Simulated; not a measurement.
Hypothetical CsCl type MoP, response to strain

Start from MoP in the CsCl type structure (space group Pm-3m, No. 221; a = 3.004 Å; a hypothetical phase, not in the database extracts checked; relaxed with 0.1 eV smearing). Axes: x, y, z lie along the cube axes.

Strains are applied to the cell and any free atomic positions relax; under biaxial strain the out-of-plane vector relaxes too.

Level of theory: PBE, no spin-orbit coupling.

Notes on the quantities. energy relative to the base: free energy F.

```tsv
case	energy relative to the base	volume per atom
base	0 meV/atom	13.55 Å³
biaxial strain −0.80 %, plane normal [001], relaxed out of plane	+2.8 meV/atom	?
biaxial strain −0.25 %, plane normal [001], relaxed out of plane	+0.3 meV/atom	13.50 Å³
biaxial strain −2.58 %, plane normal [110], relaxed out of plane	+27 meV/atom	13.12 Å³
isotropic strain −1.47 %	?	12.96 Å³
isotropic strain +4.51 %	+153 meV/atom	15.47 Å³
uniaxial strain ε_xx = +1.97 %	?	13.82 Å³
```

Problem. Complete the table.

Solution. 
- biaxial strain −0.80 %, plane normal [001], relaxed out of plane, volume per atom: 13.40 Å³
- isotropic strain −1.47 %, energy relative to the base: +20 meV/atom
- uniaxial strain ε_xx = +1.97 %, energy relative to the base: +7.0 meV/atom

Whether these cells are dynamically stable was not tested. All final runs are without spin polarisation. An odd electron count without spin: MoP. MoP has a high density of states at the Fermi level and may be magnetic at this level.
